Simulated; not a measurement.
# GaP: energy against volume

GaP (zinc blende, F-43m, 20.865 Å³/atom at rest, cube axes along x, y and z) under an equal strain ε along all three axes. PBE in a plane-wave DFT program (PAW, default set), 420 eV, 10×10×10 Γ-centred mesh, Fermi-Dirac smearing 0.05 eV; ions are relaxed within the symmetry of each cell.

Here V stands for volume and E for E less E0.

```csv
volume (Å³/atom),E less E0 (meV/atom),pressure (GPa)
19.043,?,?
19.638,19.39,5.34
19.940,10.72,3.87
20.245,4.69,2.49
20.553,1.15,1.20
20.865,0.00,0.01
21.179,1.09,-1.10
21.497,4.31,-2.13
21.818,9.56,-3.09
22.142,16.72,-3.97
```

Task: Using the third-order Birch-Murnaghan form, a cubic in V^(-2/3), estimate the missing E at V = 19.043 from the other rows, showing the fit.

Result: With u = V^(-2/3) - 0.132, the rows have u = 0.005384, 0.003993, 0.002624, 0.001275, -0.000057, -0.001364, -0.002655, -0.003927, -0.005180. Least squares gives E = 0.000 + 81.3·u + 646204·u² + 1422237·u³. Residuals (row less fit): -0.001, 0.002, 0.002, -0.007, 0.003, 0.002, -0.003, 0.000, 0.000; standard error 0.004 (degrees of freedom: 5). Its minimum lies at u = -0.000063, so V0 = (0.131937)^(-3/2) = 20.87. There d²E/du² = 1292000 and d³E/du³ = 8533000, so B0 = (4/9) × 20.87^(-7/3) × 1292000 × 0.160218 = 76.7 GPa (the last factor turns the table's units into GPa). At the withheld row, u = 0.008231, so E = 0.000 + 81.3 × 0.008231 + 646204 × 0.008231² + 1422237 × 0.008231³ = 45.242 meV/atom. The calculation gives 45.16 meV/atom, 0.082 meV/atom below the prediction (0.2 % of the range of E in the table). The row lies outside the fitted rows, so this is an extrapolation. The fitted rows scatter only by rounding.

Other structures, which can take over under pressure, weren't tried. Rows are the converged runs of the series near zero and its far end; series whose fitted rows scatter by over a few per cent of the range, as at a crossing or softening among them, aren't shown in this form.
